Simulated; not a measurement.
Start from Ag in the fcc (Cu type) structure (space group Fm-3m, No. 225; a = 4.148 Å; relaxed with 0.1 eV smearing). Axes: x, y, z lie along the cube axes.

Level of theory: PBE, no SOC.

Before the change:

Shortest interatomic distance: 2.933 Å

Modification: the cell is compressed by 0.50 % along z with no lateral relaxation; the atoms relax in the strained cell.

Q: What does the calculation give for the stress after the change?

A: The stress (xx, yy, zz, yz, xz, xy; compression positive) is (0.4, 0.4, 0.6, 0.0, 0.0, 0.0) GPa.

Q: What does the calculation give for the shortest interatomic distance after the change?

A: The shortest interatomic distance drops by 0.007 Å to 2.926 Å.

Q: Predict the new energy relative to the base.

A: The energy is nearly the same.

Whether these cells are dynamically stable was not tested.
